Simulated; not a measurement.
Base system: TiC in the rock salt structure (space group Fm-3m, No. 225; relaxed with 0.1 eV smearing).

```yaml
crystal:
  lattice:
    - [0.00000, 2.16425, 2.16425]
    - [2.16425, 0.00000, 2.16425]
    - [2.16425, 2.16425, 0.00000]
  atoms:
    - { symbol: C, position: [0.00000, 0.00000, 0.00000] }
    - { symbol: Ti, position: [0.50000, 0.50000, 0.50000] }
```

Cartesian axes are those of the cell as printed.

Calculations: plane-wave PAW DFT at the r2SCAN level (unnamed code 500 eV), no spin-orbit coupling, earlier PAW set.

Before the change:

| Property | Result |
|---|---|
| Pressure | 0.0 GPa |
| Shortest interatomic distance | 2.164 Å |

One thing is altered: uniaxial strain ε_yy = −5.97 %, all other strain components held at zero, atoms relaxed at fixed cell.

How does this affect the energy relative to the base?

The energy goes up by 75 meV/atom.

Predict the new pressure.

The pressure (mean of the normal stresses, compression positive) goes from zero to 20.3 GPa.

Stability against distortions was not tested. The final runs are not spin-polarised.
